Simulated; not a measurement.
Antifluorite K2O, relaxed (plane waves) with several semilocal functionals. Each gives its own volume and its own bulk modulus:

| level | V0 (Å³/atom) | bulk modulus (GPa) | ln V0 | ln B0 |
|---|---|---|---|---|
| LDA | 19.692 | 37.98 | 2.9802 | 3.6371 |
| r²SCAN | 21.479 | 32.45 | 3.0671 | 3.4797 |
| PBE | 22.655 | 26.99 | 3.1204 | 3.2955 |

**Question.** Fit a straight line to ln B0 against ln V0. What does it predict for PBEsol, whose volume is 21.189 Å³/atom?

**Answer.** With x = ln V0 and y = ln B0: means 3.05590 and 3.47077; Σ(Δx Δy) = -0.02380, Σ(Δx²) = 0.01002, so the slope is -2.38. At x = 3.0535 the line gives y = 3.47077 + (-2.38) × (3.0535 − 3.05590) = 3.4765, or 32.35 GPa. The run with PBEsol gives 30.86 GPa, -4.6 % from the line. The rows used scatter about it by up to 3.6 %, while the largest value lies 41 % above the smallest. For comparison, PBE's own equation of state has B′ = 4.4, the slope −d ln B/d ln V at a fixed functional; the two needn't agree, since functionals also differ at one volume.

The program's density-functional and Hartree–Fock values are scalar-relativistic unless marked +SOC, with PAW data made under PBE.

The program is a code for electronic structure.
